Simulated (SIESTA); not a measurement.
SIESTA run on CrO2 (P4_2/mnm, 6 atoms in the cell): self-consistent single point.

Method: GGA PBEsol, numerical atomic orbitals TZP, PseudoDojo PBEsol standard norm-conserving potentials (rewritten from UPF to PSML) run with SIESTA.

```
CELL_PARAMETERS angstrom
      4.45328     0.00000     0.00000
      0.00000     4.45328     0.00000
      0.00000     0.00000     2.94303
ATOMIC_POSITIONS crystal
  Cr 0.00000 0.00000 0.50000
  Cr 0.50000 0.50000 0.00000
  O  0.19726 0.19726 0.00000
  O  0.80274 0.80274 0.00000
  O  0.30274 0.69726 0.50000
  O  0.69726 0.30274 0.50000
```
Moments meant for the start (each program seeds them in its own way; μB, in the order of the atoms Cr Cr O O O O): 3.0 3.0 0.0 0.0 0.0 0.0.

Reference input (self-consistent single point, DFT, GGA PBE, numerical atomic orbitals TZP, PseudoDojo PBE standard norm-conserving potentials (rewritten from UPF to PSML)): XC.functional = GGA; XC.authors = PBE; potentials = PseudoDojo PBE standard; PAO.BasisSize = TZP; PAO.EnergyShift = 0.01 Ry; MeshCutoff = 350 Ry; kgrid.MonkhorstPack = 5 5 7; OccupationFunction = MP; OccupationMPOrder = 0; ElectronicTemperature = 272 meV; Spin = polarized; DM.InitSpin = [1 +3.00, 2 +3.00, 3 +0.00, 4 +0.00, 5 +0.00, 6 +0.00]. This run's input differs from it in these lines:

```diff
@@ -1,2 +1,2 @@
-# files in the folder: Cr.psml O.psml (PseudoDojo PBE standard)
+# files in the folder: Cr.psml O.psml (PseudoDojo PBEsol standard)
 SystemName  CrO2
@@ -27,3 +27,3 @@
 XC.functional                GGA
-XC.authors                   PBE
+XC.authors                   PBEsol
 PAO.BasisSize                TZP
```

Log, with long lists cut:

```
        iscf     Eharris(eV)        E_KS(eV)     FreeEng(eV)     dDmax    Ef(eV) dHmax(eV)
   scf:    1    -6455.148507    -6577.181432    -6577.322242  0.513758  0.873616 30.342658
     spin moment: {S} , |S| = {        0.0        0.0    3.99521 }     3.99521
   scf:    2    -6626.167423    -6603.187771    -6603.331431  0.205631 -0.959290 22.090567
     spin moment: {S} , |S| = {        0.0        0.0    3.99999 }     3.99999
   scf:    3    -6496.007871    -6600.558178    -6600.677105  0.389442 -4.646193 17.382610
     spin moment: {S} , |S| = {        0.0        0.0    3.57831 }     3.57831
   [... lines left out ...]
     spin moment: {S} , |S| = {        0.0        0.0    3.99999 }     3.99999
   scf:   15    -6632.770504    -6632.770420    -6632.830007  0.000382 -4.795834  0.012782
     spin moment: {S} , |S| = {        0.0        0.0    3.99999 }     3.99999
   scf:   16    -6632.770483    -6632.770454    -6632.830018  0.000097 -4.796480  0.004815
     spin moment: {S} , |S| = {        0.0        0.0    3.99999 }     3.99999
   scf:   17    -6632.770483    -6632.770469    -6632.830020  0.000059 -4.796861  0.000541
     spin moment: {S} , |S| = {        0.0        0.0    3.99999 }     3.99999
SCF Convergence by DM+H criterion
max |DM_out - DM_in|         :     0.0000593126
max |H_out - H_in|      (eV) :     0.0005414384
SCF cycle converged after 17 iterations

Using DM_out to compute the final energy and forces

siesta: E_KS(eV) =            -6632.7705

siesta: E_KS - E_eggbox =     -6632.7705

siesta: Atomic forces (eV/Ang):
     1   -0.000000   -0.000000    0.000000
     2    0.000000   -0.000000    0.000000
     3   -0.153938   -0.153938   -0.000000
     4    0.153938    0.153938   -0.000000
     5    0.153926   -0.153926   -0.000000
     6   -0.153926    0.153926   -0.000000
   Tot   -0.000000   -0.000000   -0.000000
   Max    0.153938
   Res    0.102621    sqrt( Sum f_i^2 / 3N )
   Max    0.153938    constrained

   [... lines left out ...]
siesta: FreeEng =     -6632.830020
siesta: Cell volume =         58.365329 Ang**3
siesta:        -144.88303442       -147.53001606  kBar
   [... lines left out ...]

mulliken: Qtot =       24.000

Mulliken Atomic Populations:
Atom #   charge [q] valence [e]      Sz [e]  Species
     1     0.548888   13.451112    2.254123  Cr
     2     0.548886   13.451114    2.254124  Cr
     3    -0.274443    6.274443   -0.127065  O
     4    -0.274443    6.274443   -0.127065  O
     5    -0.274443    6.274443   -0.127065  O
     6    -0.274443    6.274443   -0.127065  O
 Total     0.000000                3.999988
```

The run converged in 17 iterations. Against the reference run the pressure goes from -5.85 to -14.49 GPa, the largest force goes from 0.142 to 0.218 eV/Å and the size of the net moment stays at 0.67 μB/atom.

The starting cell comes from a database of computed structures (which also holds hypothetical and non-ambient phases and stackings), without a prior relaxation at this level. Its lattice was rescaled by a random factor within 2.5 % of one. The magnetic order is the one reached from the typed start; others were not searched systematically. Values carry the incompleteness of an atom-centred basis. With a pressure of about -14 GPa the cell is away from its equilibrium volume at this level.

Cost on one core of a shared machine: roughly 130 s.
